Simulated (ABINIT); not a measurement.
## A self-consistent single point of BaTiO3 (P4mm, 5 atoms in the cell) with ABINIT

Level of theory: PBEsol, PAW (JTH v2.0 PBE PAW, files made for PBE) (plane waves; ABINIT).

Input as run:

```
# BaTiO3, JTH v2.0 PBE PAW
pp_dirpath "./"
pseudos "Ba.GGA_PBE-JTH.xml, Ti.GGA_PBE-JTH.xml, O.GGA_PBE-JTH.xml"
acell 3.8962070000 3.8962070000 4.0058370000 Angstrom
rprim
         1.0000000000    0.0000000000    0.0000000000
         0.0000000000    1.0000000000    0.0000000000
         0.0000000000    0.0000000000    1.0000000000
natom 5
ntypat 3
znucl 56 22 8
typat 1 2 3 3 3
xred
         0.5000000000    0.5000000000    0.5825400000
         0.0000000000    0.0000000000    0.1000400000
         0.0000000000    0.5000000000    0.0642200000
         0.5000000000    0.0000000000    0.0642200000
         0.0000000000    0.0000000000    0.5489700000
ecut 30
pawecutdg 60
pawovlp -1
pawxcdev 0
ixc -116133
occopt 1
nband 22
kptopt 1
ngkpt 5 5 4
nshiftk 1
shiftk 0 0 0
nstep 60
tolvrs 1.0e-12
diemac 6
prtwf 0
prtden 0
prtvol 1
enunit 1
```

Output, abridged:

```
 Symmetries : space group P4 m m (# 99); Bravais tP (primitive tetrag.)

 -outvars: echo values of preprocessed input variables --------
            acell      7.3627641870E+00  7.3627641870E+00  7.5699348630E+00 Bohr
           diemac      6.00000000E+00
             ecut      3.00000000E+01 Hartree
           enunit           1
              ixc     -116133
         kptrlatt        5    0    0      0    5    0      0    0    4
          kptrlen      3.02797395E+01
            natom           5
            nband          22
            ngfft          40      40      40
          ngfftdg          54      54      54
             nkpt          18
            nstep          60
             nsym           8
           ntypat           3
        pawecutdg      6.00000000E+01 Hartree
          pawovlp     -1.0000000000E+00
         pawxcdev           0
          spgroup          99
           tolvrs      1.00000000E-12
            typat      1  2  3  3  3
           useylm           1
             xred      5.0000000000E-01  5.0000000000E-01  5.8254000000E-01
                       0.0000000000E+00  0.0000000000E+00  1.0004000000E-01
                       0.0000000000E+00  5.0000000000E-01  6.4220000000E-02
                       5.0000000000E-01  0.0000000000E+00  6.4220000000E-02
                       0.0000000000E+00  0.0000000000E+00  5.4897000000E-01
            znucl       56.00000   22.00000    8.00000

== DATASET  1 ==================================================================

 Real(R)+Recip(G) space primitive vectors, cartesian coordinates (Bohr,Bohr^-1):
 R(1)=  7.3627642  0.0000000  0.0000000  G(1)=  0.1358186  0.0000000  0.0000000
 R(2)=  0.0000000  7.3627642  0.0000000  G(2)=  0.0000000  0.1358186  0.0000000
 R(3)=  0.0000000  0.0000000  7.5699349  G(3)=  0.0000000  0.0000000  0.1321015
 Unit cell volume ucvol=  4.1036841E+02 bohr^3
 Angles (23,13,12)=  9.00000000E+01  9.00000000E+01  9.00000000E+01 degrees

 Coarse grid specifications (used for wave-functions):

 getcut: wavevector=  0.0000  0.0000  0.0000  ngfft=  40  40  40
         ecut(hartree)=     30.000   => boxcut(ratio)=   2.14310

 Fine grid specifications (used for densities):

 getcut: wavevector=  0.0000  0.0000  0.0000  ngfft=  54  54  54
         ecut(hartree)=     60.000   => boxcut(ratio)=   2.04579

   4.03830477E+03                                ecore*ucvol(ha*bohr**3)

_setup2: Arith. and geom. avg. npw (full set) are    3220.950    3220.940

--- !BeginCycle
solver: {iscf: 17, nstep: 60, nline: 4, wfoptalg: 10, }
tolerances: {tolvrs: 1.00E-12, }
...

     iter   Etot(hartree)      deltaE(h)  residm     nres2
 ETOT  1  -126.39009891113    -1.264E+02 6.507E+00 3.391E+01
 ETOT  2  -133.78958426508    -7.399E+00 1.222E+00 3.545E+02
 ETOT  3  -133.38809275973     4.015E-01 7.881E-02 1.528E+02
 ETOT  4  -133.20237865356     1.857E-01 2.554E-01 6.855E+01
 ETOT  5  -133.06422973679     1.381E-01 2.585E-01 1.558E+00
 ETOT  6  -133.07276582642    -8.536E-03 7.154E-02 3.717E+00
   [... 10 lines left out ...]
 ETOT 17  -133.06803836932    -5.400E-12 9.685E-05 9.602E-10
 ETOT 18  -133.06803836932    -1.620E-12 3.950E-05 3.185E-10
 ETOT 19  -133.06803836932     1.847E-12 9.709E-05 1.580E-11
 ETOT 20  -133.06803836932    -1.705E-12 3.523E-05 5.445E-12
 ETOT 21  -133.06803836932     1.137E-12 1.066E-04 1.612E-13

 At SCF step   21       nres2   =  1.61E-13 < tolvrs=  1.00E-12 =>converged.

 Cartesian components of stress tensor (hartree/bohr^3)
  sigma(1 1)= -3.29732976E-04  sigma(3 2)=  0.00000000E+00
  sigma(2 2)= -3.29732976E-04  sigma(3 1)=  0.00000000E+00
  sigma(3 3)= -3.35398347E-04  sigma(2 1)=  0.00000000E+00

 ----iterations are completed or convergence reached----

 reduced coordinates (array xred) for    5 atoms
       0.500000000000      0.500000000000      0.582540000000
       0.000000000000      0.000000000000      0.100040000000
       0.000000000000      0.500000000000      0.064220000000
       0.500000000000      0.000000000000      0.064220000000
       0.000000000000      0.000000000000      0.548970000000
 cartesian forces (eV/Angstrom) at end:
    1     -0.00000000000000    -0.00000000000000    -0.02400592675710
    2     -0.00000000000000    -0.00000000000000    -0.52727788632526
    3     -0.00000000000000    -0.00000000000000    -0.08976782148724
    4     -0.00000000000000    -0.00000000000000    -0.08976782148724
    5     -0.00000000000000    -0.00000000000000     0.73081945605684
 frms,max,avg= 2.3506196E-01 7.3081946E-01   0.000E+00  0.000E+00 -7.311E-04 e/A
 length scales=  7.362764187032  7.362764187032  7.569934862980 bohr
              =  3.896207000000  3.896207000000  4.005837000000 angstroms
 Fermi (or HOMO) energy (eV) =   4.38907   Average Vxc (eV)= -11.86148
 Eigenvalues (   eV  ) for nkpt=  18  k points:
 kpt#   1, nband= 22, wtk=  0.01000, kpt=  0.0000  0.0000  0.0000 (reduced coord)
 -51.39683  -27.87963  -27.77419  -27.77419  -20.21251  -12.45196  -11.83423  -11.75290
  -5.44571   -5.38056   -5.38056    2.17324    2.23849    2.23849    2.97430    2.97430
   3.21088    4.04585    4.17031    4.17031    6.47471    6.94458
 prteigrs : prtvol=0 or 1, do not print more k-points.

--- !EnergyTerms
comment             : Components of total free energy in Hartree
kinetic             :  3.98547942455933E+01
hartree             :  2.88297139885903E+01
xc                  : -2.17197902819109E+01
Ewald energy        : -1.05187461125700E+02
psp_core            :  9.84068130322104E+00
local_psp           : -8.85304545947605E+01
spherical_terms     :  3.84447813912177E+00
total_energy        : -1.33068038325845E+02
total_energy_eV     : -3.62096547038177E+03
...

-Cartesian components of stress tensor (GPa)         [Pressure=  9.7566E+00 GPa]
- sigma(1 1)= -9.70107745E+00  sigma(3 2)=  0.00000000E+00
- sigma(2 2)= -9.70107745E+00  sigma(3 1)=  0.00000000E+00
- sigma(3 3)= -9.86775840E+00  sigma(2 1)=  0.00000000E+00

 Calculation completed.
```

The run converged in 21 iterations.

The starting cell comes from a database of computed structures (which also holds hypothetical and non-ambient phases and stackings), without a prior relaxation at this level. Its lattice was rescaled by a random factor within 2.5 % of one. The potentials were made for another functional than the one used. With a pressure of about 10 GPa the cell is away from its equilibrium volume at this level.

Cost on one core of a shared machine: roughly 2 min.
